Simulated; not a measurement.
We consider rock-salt ZnO (high-pressure phase), described by B3LYP (VWN-RPA form) (plane waves, PAW).

Settings: plane-wave cutoff 460 eV, 10×10×10 k mesh, Fermi–Dirac smearing 0.01 eV, scalar-relativistic PAW data made under PBE.

Pressure at four volumes; x = ln(V/10.059 Å³). One pressure is withheld.

```csv
V (Å³/atom),x,P (GPa)
9.556,-0.0513,?
9.741,-0.0321,6.48
10.059,0.0000,0.39
10.562,0.0488,-7.32
```

**Question.** Pass a parabola P(x) through the three rows shown, estimate the bulk modulus and its pressure derivative near zero pressure, and predict the withheld pressure.

**Answer.** Slopes between the rows: (0.39 − (6.48))/(0.0000 − (-0.0321)) = -189.72 and (-7.32 − (0.39))/(0.0488 − (0.0000)) = -157.99 GPa. Their difference over the span 0.0809 is c = 31.73/0.0809 = 392.2 GPa, so P(x) = 6.48 + (-189.72)(x − (-0.0321)) + 392.2 (x − (-0.0321))(x − (0.0000)). At the middle row B = −dP/dx = −[-189.72 + 392.2 × 0.0321] = 177.1 GPa, and B′ = dB/dP = 2c/B = 4.4. At x = -0.0513 the parabola gives 10.51 GPa; the run gives 10.53 GPa. The Birch–Murnaghan fit to the energies at all volumes has B0 = 175 GPa and B′ = 4.4.

Note: the relaxation could not lower the start's symmetry, so the cell can be a saddle point above a distorted one.

The program is a first-principles code.
